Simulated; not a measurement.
What biaxial strain −2.08 %, plane normal [111], relaxed out of plane does to PbSe

Consider PbSe in the rock salt structure (space group Fm-3m, No. 225; a = 6.2178 Å). Axes: x, y, z lie along the cube axes.

Modification: biaxial strain −2.08 %, plane normal [111], relaxed out of plane (Cartesian); in-plane vectors clamped, the third vector and the atoms free.

Computed with PBE (PAW, no spin-orbit coupling). Γ-centred 9×9×9 mesh, Fermi–Dirac width 0.05 eV.

```csv
quantity,base,changed,shift
volume per atom,30.05 Å³,29.41 Å³,-0.64 Å³
space group,Fm-3m (No. 225),R-3m (No. 166),–
shortest interatomic distance,3.109 Å,3.088 Å,-0.021 Å
energy relative to the base (free energy F),0 meV/atom,+5.8 meV/atom,+5.8 meV/atom
"pressure (mean of the normal stresses, compression positive)",-0.01 GPa,1.01 GPa,+1.015 GPa
band gap,0.43 eV,0.11 eV,-0.32 eV
gap character,–,"indirect, T → L",–
smallest direct gap,0.43 eV,0.34 eV,-0.096 eV
hole mass,"0.18 mₑ along k, 0.11 mₑ across (at L)","0.13 mₑ along k, 0.11 mₑ across (at L)",–
"valley order (the lowest conduction-band minima on the path, energy above the VBM, named in the base's zone)","L along ⟨111⟩ 0.43 eV; a point along ⟨110⟩, about 0.6 Å⁻¹ from Γ 1.22 eV","L along [1-1-1] 0.11 eV; L along [111] 0.40 eV; a point along [1-10], about 0.6 Å⁻¹ from Γ 0.88 eV",–
out-of-plane strain,–,+2.09 %,–
ratio −ε⊥/ε∥,–,1.00,–
mean in-plane stress (compression positive),–,+1.5 GPa,–
```

With Pb present, leaving out spin-orbit coupling can change the band edges. Masses are band curvatures over ±0.01 Å⁻¹ around the edge. Along k means along the line from Γ to the band edge. Stability against distortions was not tested. A zero or small gap of PbSe under biaxial strain −2.08 %, plane normal [111], relaxed out of plane can be the functional's error rather than a property of the material. Labels are those of the standard path for the cell's own space group.
